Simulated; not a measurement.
Consider GaS in the beta-GaS type structure (space group P6_3/mmc, No. 194; a = 3.579 Å, c = 15.565 Å; layered, stacked along the Cartesian z axis).

Method: Kohn–Sham DFT with the r2SCAN+rVV10 functional, run with PAW and 500 eV plane waves, scalar-relativistic without spin-orbit coupling.

For the base:

| Property | Result |
|---|---|
| Volume per atom | 21.59 Å³ |

Perturbation: every S is replaced by Se, then cell and atoms are relaxed.

**Question.** Predict the new electron mass and volume per atom.

**Answer.** The electron mass is 0.15 mₑ along c, 0.14 mₑ across (at Γ); the volume per atom increases by 2.995 Å³ (21.59 Å³ → 24.58 Å³).

The levels and masses belong to the bands next to the band gap. Masses are band curvatures over ±0.01 Å⁻¹ around the edge. No phonon test of stability was made.
